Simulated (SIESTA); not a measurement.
Worked example: self-consistent single point of BPO₄ (P1, 6 atoms in the cell) in SIESTA.

Method of the run: SIESTA 5.4.2 with GGA PBEsol, numerical atomic orbitals DZP, PseudoDojo PBEsol standard norm-conserving potentials (rewritten from UPF to PSML).

The change in words: atoms moved at random. Reference geometry:
```xyz
6
Lattice="-2.1300 2.1300 3.2626 2.1300 -2.1300 3.2626 2.1300 2.1300 -3.2626" Properties=species:S:1:pos:R:3 pbc="T T T"
B      2.1300     0.0000     1.6313
P      0.0000     0.0000     0.0000
O      1.0997     0.5907     0.8266
O      0.5907     3.1603    -0.8266
O      1.0303     1.5393     4.0892
O      1.5393    -1.0303     2.4360
```

Reference input (self-consistent single point, DFT, GGA PBEsol, numerical atomic orbitals DZP, PseudoDojo PBEsol standard norm-conserving potentials (rewritten from UPF to PSML)): XC.functional = GGA; XC.authors = PBEsol; potentials = PseudoDojo PBEsol standard; PAO.BasisSize = DZP; PAO.EnergyShift = 0.005 Ry; MeshCutoff = 400 Ry; kgrid.MonkhorstPack = 6 6 6; OccupationFunction = FD; ElectronicTemperature = 10 K; MaxSCFIterations = 150; SCF.Mixer.Method = Broyden; SCF.Mixer.Weight = 0.2. This run's input differs from it in these lines:

```diff
@@ -19,8 +19,8 @@
 %block AtomicCoordinatesAndAtomicSpecies
-     0.250000000    0.750000000    0.500000000  1
-     0.000000000    0.000000000    0.000000000  2
-     0.265340000    0.384820000    0.396800000  3
-     0.615180000    0.011980000    0.880520000  3
-     0.988020000    0.868540000    0.603200000  3
-     0.131460000    0.734660000    0.119480000  3
+     0.259080000    0.743170000    0.491730000  1
+    -0.021030000   -0.017144000   -0.036704000  2
+     0.274586000    0.395863000    0.423655000  3
+     0.621649000    0.018318000    0.896574000  3
+     0.984585000    0.868274000    0.604478000  3
+     0.131130000    0.741520000    0.120268000  3
 %endblock AtomicCoordinatesAndAtomicSpecies
```

Output (repeated stretches shortened):

```
        iscf     Eharris(eV)        E_KS(eV)     FreeEng(eV)     dDmax    Ef(eV) dHmax(eV)
   scf:    1    -2035.833534    -2060.848333    -2060.848333  1.530679 -6.507953  5.795301
   scf:    2    -2065.991800    -2063.673877    -2063.673877  0.082894 -6.075624  2.932688
   scf:    3    -2065.204245    -2064.780180    -2064.780180  0.101452 -5.623288  0.208806
   scf:    4    -2064.787047    -2064.784935    -2064.784935  0.008717 -5.617915  0.121500
   scf:    5    -2064.787089    -2064.786473    -2064.786473  0.003154 -5.594785  0.041954
   [... 6 lines left out ...]
   scf:   12    -2064.786996    -2064.786996    -2064.786996  0.000030 -5.586410  0.000247
   scf:   13    -2064.786996    -2064.786996    -2064.786996  0.000020 -5.586376  0.000179
   scf:   14    -2064.786996    -2064.786996    -2064.786996  0.000014 -5.586350  0.000132
   scf:   15    -2064.786996    -2064.786996    -2064.786996  0.000008 -5.586335  0.000098
SCF Convergence by DM+H criterion
max |DM_out - DM_in|         :     0.0000079356
max |H_out - H_in|      (eV) :     0.0000981605
SCF cycle converged after 15 iterations

Using DM_out to compute the final energy and forces

siesta: E_KS(eV) =            -2064.7870

siesta: E_KS - E_eggbox =     -2064.7870

siesta: Atomic forces (eV/Ang):
     1    0.810680   -0.379127   -0.718859
     2    6.549637    6.340389   -0.303402
     3   -2.302780   -0.513348   -0.726692
     4    1.916124   -3.317765   -1.975179
     5   -5.238291   -3.396555    4.513071
     6   -1.738347    1.267935   -0.790648
   Tot   -0.002977    0.001530   -0.001708
   Max    6.549637
   Res    3.107174    sqrt( Sum f_i^2 / 3N )
   Max    6.549637    constrained

   [... lines left out ...]
siesta: FreeEng =     -2064.786996
   [... lines left out ...]
siesta:    -0.136475    0.022131    0.105701
siesta:     0.022131   -0.126771    0.019693
siesta:     0.105700    0.019693   -0.141581

siesta: Cell volume =         59.208344 Ang**3

siesta: Pressure (static):
siesta:                Solid            Molecule  Units
siesta:           0.00146971          0.00208938  Ry/Bohr**3
siesta:           0.13494227          0.19183834  eV/Ang**3
siesta:         216.20134917        307.35890310  kBar
```

The run converged in 15 iterations. Against the reference run the free energy rises by 117 meV/atom, the pressure goes from 20.10 to 21.62 GPa, the largest force goes from 1.999 to 9.121 eV/Å and the gap on the mesh goes from 8.617 to 7.928 eV.

The starting cell comes from a database of computed structures (which also holds hypothetical and non-ambient phases and stackings), without a prior relaxation at this level. Its lattice was rescaled by a random factor within 2.5 % of one. For this run, on top of that: atoms moved at random. Values carry the incompleteness of an atom-centred basis. With a pressure of about 22 GPa the cell is away from its equilibrium volume at this level. Forces in this geometry exceed 1 eV/Å.
